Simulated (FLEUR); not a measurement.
# A self-consistent single point of KCl (I4mm, 2 atoms in the cell) with FLEUR

Method of the run: FLEUR with PBE, all-electron FLAPW (FLEUR), scalar-relativistic valence.

The input file:

Input of the input generator:

```
KCl FLAPW
&input film=f /
0.0000000000 5.9253590960 5.9253590960
5.9253590960 0.0000000000 5.9253590960
5.9253590960 5.9253590960 0.0000000000
1.0
1.0 1.0 1.0

2
19 0.0079730000 0.0079730000 -0.0079730000
17 0.5000000000 0.5000000000 0.5000000000

&comp jspins=1 /
&kpt div1=3 div2=3 div3=3 /
&end /
```

```xml
<?xml version="1.0" encoding="UTF-8" standalone="no"?>
<fleurInput fleurInputVersion="0.39">
   <comment>
      KCl FLAPW                                                                                           
   </comment>
   <calculationSetup>
      <cutoffs Kmax="3.8" Gmax="11.4" GmaxXC="11.4" numbands="0"/>
      <scfLoop itmax="60" minDistance="0.00001" maxIterBroyd="99" imix="Anderson" alpha="0.05" precondParam="0.0" spinf="2.0"/>
      <coreElectrons ctail="T" frcor="F" kcrel="0" coretail_lmax="0"/>
      <xcFunctional name="pbe" relativisticCorrections="F"/>
      <magnetism jspins="1"/>
      <soc l_soc="F" theta="0.0" phi="0.0" spav="F"/>
      <expertModes spex="0" secvar="F"/>
      <geometryOptimization l_f="T" forcealpha="1.0" forcemix="BFGS" epsdisp="0.00001" epsforce="0.00001"/>
      <ldaU l_linMix="F" mixParam="0.05" spinf="1.0"/>
   </calculationSetup>
   <cell>
      <bzIntegration valenceElectrons="16.0" mode="hist" fermiSmearingEnergy="0.00073499">
         <kPointListSelection listName="default-1"/>
         <!-- k-points included here -->
         <xi:include xmlns:xi="http://www.w3.org/2001/XInclude" href="kpts.xml"> </xi:include>
      </bzIntegration>
      <!-- symmetry operations included here -->
      <xi:include xmlns:xi="http://www.w3.org/2001/XInclude" href="sym.xml"> </xi:include>
      <bulkLattice scale="1.0">
         <bravaisMatrix>
            <row-1>    0.0000000000000000     5.9253590960000002     5.9253590960000002</row-1>
            <row-2>    5.9253590960000002     0.0000000000000000     5.9253590960000002</row-2>
            <row-3>    5.9253590960000002     5.9253590960000002     0.0000000000000000</row-3>
         </bravaisMatrix>
      </bulkLattice>
   </cell>
   <atomSpecies>
      <species name="Potassium (K)" element="K" atomicNumber="19">
         <mtSphere radius="2.68" gridPoints="925" logIncrement="0.013"/>
         <atomicCutoffs lmax="10" lnonsphr="8"/>
         <electronConfig flipSpins="F">
            <coreConfig>(1s1/2) (2s1/2) (2p1/2) (2p3/2)</coreConfig>
            <valenceConfig>(3s1/2) (3p1/2) (3p3/2) (4s1/2)</valenceConfig>
            <stateOccupation state="(4s1/2)" spinUp="0.5" spinDown="0.5"/>
         </electronConfig>
         <energyParameters s="4" p="4" d="3" f="4"/>
         <lo type="SCLO" l="0" n="3" eDeriv="0"/>
         <lo type="SCLO" l="1" n="3" eDeriv="0"/>
      </species>
      <species name="Chlorine (Cl)" element="Cl" atomicNumber="17">
         <mtSphere radius="2.15" gridPoints="741" logIncrement="0.016"/>
         <atomicCutoffs lmax="8" lnonsphr="6"/>
         <electronConfig flipSpins="F">
            <coreConfig>(1s1/2) (2s1/2) (2p1/2) (2p3/2)</coreConfig>
            <valenceConfig>(3s1/2) (3p1/2) (3p3/2)</valenceConfig>
            <stateOccupation state="(3p1/2)" spinUp="0.8333333333333" spinDown="0.8333333333333"/>
            <stateOccupation state="(3p3/2)" spinUp="1.6666666666667" spinDown="1.6666666666667"/>
         </electronConfig>
         <energyParameters s="3" p="3" d="3" f="4"/>
      </species>
   </atomSpecies>
   <atomGroups>
      <atomGroup species="Potassium (K)">
         <relPos label="                   1">.0079730000 .0079730000 -.0079730000</relPos>
         <force calculate="T" relaxXYZ="TTT"/>
      </atomGroup>
      <atomGroup species="Chlorine (Cl)">
         <relPos label="                   2">1.000/2.000 1.000/2.000 1.000/2.000</relPos>
         <force calculate="T" relaxXYZ="TTT"/>
      </atomGroup>
   </atomGroups>
   <output dos="F" band="F" slice="F">
      <checks vchk="F" cdinf="F"/>
      <bandDOS minEnergy="-.5*Htr" maxEnergy="0.5*Htr" sigma="0.015" storeEVData="T"/>
      <vacuumDOS vacdos="F" integ="F" star="F" nstars="0" locx1="0.0" locy1="0.0" locx2="0.0" locy2="0.0" nstm="0" tworkf="0.0"/>
      <unfoldingBand unfoldBand="F" supercellX="1" supercellY="1" supercellZ="1"/>
      <plotting iplot="0" polar="F">
         <plot TwoD="T" vec1="  1.0  0.0  0.0" vec2="  0.0  1.0  0.0" vec3="  0.0  0.0  1.0" zero="  0.0  0.0  0.0" file="plot"/>
      </plotting>
      <chargeDensitySlicing numkpt="0" minEigenval="0.0" maxEigenval="0.0" nnne="0" pallst="F"/>
      <specialOutput eonly="F"/>
      <magneticCircularDichroism mcd="F" energyLo="-10.0" energyUp="0.0"/>
   </output>
  <!-- We include the file relax.xml here to enable relaxations (see documentation) -->
  <xi:include xmlns:xi="http://www.w3.org/2001/XInclude" href="relax.xml"> <xi:fallback/> </xi:include>
</fleurInput>
```

Log, with long lists cut:

```
      Welcome to FLEUR        (www.flapw.de)
      MaX-Release 8.1          (www.max-centre.eu)

 ========== k-point set info ==========
 Selected k-point list: default-1
 k-point list type: mesh
 3 x 3 x 3
 Number of k points: 6

 ------------Calculation Setup---------------------------
           1           2           3           6
 Number of basis functions:          401
 Iteration:     1   Distance:       4.51281926 me/bohr^3
 Iteration:     2   Distance:       3.99241559 me/bohr^3
 Iteration:     3   Distance:       1.59016302 me/bohr^3
 Iteration:     4   Distance:       0.98218011 me/bohr^3
 Iteration:     5   Distance:       0.35903058 me/bohr^3
 Iteration:     6   Distance:       0.36401057 me/bohr^3
   [... 4 lines left out ...]
 Iteration:    11   Distance:       0.00149804 me/bohr^3
 Iteration:    12   Distance:       0.00032399 me/bohr^3
 Iteration:    13   Distance:       0.00004117 me/bohr^3
 Iteration:    14   Distance:       0.00004162 me/bohr^3
 Iteration:    15   Distance:       0.00000568 me/bohr^3
 Reset of history

 Run finished successfully
 Stop message:
   Structural relaxation: new displacements generated

[file out, last iteration]
             iter=     16
          p o t e n t i a l   g e n e r a t o r
[...]
          integral of pseudo charge density inside the slab=        0.000000   0.000000
     coulomb potential in the interstitial region:
          density-coulomb potential integrals
          total density-coulomb potenti    -1599.4454935562
          density-effective potential integrals for spin  1
          total density-effective poten   -1.6792547254E+03
          charge density-energy density integrals
          total charge density-energy d   -6.1704035120E+01
 Updated energy parameters for spin:           1
  Atom    1 4s branch from -0.96 to  2.03 htr. ; e_l =  0.2146
  Atom    1 4p branch from -0.30 to  2.45 htr. ; e_l =  0.3181
  Atom    1 3d branch from -9.99 to  0.70 htr. ; e_l =  0.3288
  Atom    1 4f branch from -9.99 to  2.46 htr. ; e_l =  0.5626
  Atom    1 3s branch from-12.70 to -0.96 htr. ; e_l(l -1.0144
  Atom    1 3p branch from-10.00 to -0.30 htr. ; e_l(l -0.4088
  Atom    2 3s branch from -8.95 to  0.01 htr. ; e_l = -0.4768
  Atom    2 3p branch from -6.71 to  0.62 htr. ; e_l = -0.0766
  Atom    2 3d branch from -9.99 to  1.45 htr. ; e_l =  0.2612
  Atom    2 4f branch from -9.99 to  3.83 htr. ; e_l =  0.4371
[...]
 fermi energy and band-weighting factors:
at   0.33333   0.33333   0.33333   k-weight:    0.296296
   13 eigenvalues :
   -1.014384   -0.467432   -0.407159   -0.407143   -0.399932   -0.047181   -0.025488   -0.025476
    0.245386    0.288447    0.338356    0.338360    0.371840
   [... 2 blocks of this kind left out ...]

[...]
FERMIE:
          first approx. to ef    (T=0)  :  -0.016230 htr   (energy of the highest occ. eigenvalue)
          number of occ. states  (T=0)  :         48
          first approx. to seigv (T=0)  :  -5.590923 htr
          sum of weights of occ. states :   8.000000
          sum of semicore charge        :   0.000000 e
FERHIS:  Fermi-Energy by histogram:
          bandgap                     :   0.193124 htr
          charge neutrality (T=0)     :   0.000000    (zero if the highest occ. eigenvalue is "entirely" occupied)
          no eigenvalues within 8 tkb of ef reverts to the t=0 k method.
          number of occ. states       :        48
          sum of the valence weights  :    8.000000
          entropy         :   0.000000 *kb htr/K =   0.00000 htr/K
          sum of val. single particle energies:        -5.5909231625 htr
 Direct bandgap for spin            1 :   0.19312368547327599       Htr
 at k-point            6  with k-vector    0.0000000000000000        0.0000000000000000        0.0000000000000000
          valence density: spin= 1
[...]
     l-like charge
     atom     s        p        d        f        total
 -->  1    2.00491  5.79699  0.05331  0.00654    7.86339
 -->  2    1.67045  3.87900  0.00153  0.00022    5.55125
          total charge for spin  1=   16.000000
          interst. charge =       2.585357
          mt charge=              7.863393    5.551250
          total charge  =   16.000000
          z= 19.     r(1)=  0.162701E-04     dx= 0.013000     m.t.index= 925
               n    l     j    energy       weight
               1.   0.   0.5 -129.1367      2.0000
               2.   0.   0.5  -12.6980      2.0000
               2.   1.   0.5  -10.0755      2.0000
               2.   1.   1.5   -9.9693      4.0000
          atom type    1  (spin 1)
          kinetic energy=  0.571319638554E+03     sum of the eigenvalues= -0.343697501178E+03
          0.00000001  electrons lost from core.
          z= 17.     r(1)=  0.155021E-04     dx= 0.016000     m.t.index= 741
               n    l     j    energy       weight
               1.   0.   0.5 -100.7589      2.0000
               2.   0.   0.5   -8.9503      2.0000
               2.   1.   0.5   -6.7471      2.0000
               2.   1.   1.5   -6.6848      4.0000
          atom type    2  (spin 1)
          kinetic energy=  0.444726440826E+03     sum of the eigenvalues= -0.259651554300E+03
          0.00002266  electrons lost from core.
          total charge for spin  1=   36.000000
          interst. charge =       2.585379
          mt charge=             17.863393   15.551228
          total charge  =   36.000000
          zc=    36.000000     qfix=    1.000000
     t o t a l  e n e r g y
          sum of eigenvalues =              -608.9399786406
          density-coulomb potential int    -1599.4454935562
          density-effective potential i    -1679.2547253569
          charge density-ex.-corr.energ      -61.7040351205
          el.-nucl. inter. diff. m.t.        714.3285159648
          Madelung term for atom type:        -5.1135864407
          el.-nucl. inter. diff. m.t.        546.4587389305
          Madelung term for atom type:        -6.7595169998
 ---->    total energy=                    -1063.7723935182 htr
 ---->    (input%tkb*entropy) TS=              0.0000000000 htr
 ---->    free energy=                     -1063.7723935182 htr
      extrapolation for T->0
 ---->    total electron energy=           -1063.7723935182 htr
 ***** TOTAL FORCES ON ATOMS *****
 TOTAL FORCE FOR ATOM TYPE=  1  X=  0.000   Y=  0.000   Z=  0.094
                       FX_TOT= 0.000000 FY_TOT= 0.000000 FZ_TOT=-0.001415
 TOTAL FORCE FOR ATOM TYPE=  2  X=  5.925   Y=  5.925   Z=  5.925
                       FX_TOT= 0.000000 FY_TOT= 0.000000 FZ_TOT= 0.001420
```

The run converged in 15 iterations. FLEUR gives forces in its relaxation mode, with a further iteration, so its stop message speaks of a relaxation.

The starting cell has typed, rounded lattice constants, without a prior relaxation at this level. Its lattice was rescaled by up to half a per cent. One atom was moved a little off its site on purpose. Values depend on the basis (sphere radii, cutoffs, local orbitals), which need not be converged.

Cost on one core of a shared machine: roughly 30 s.
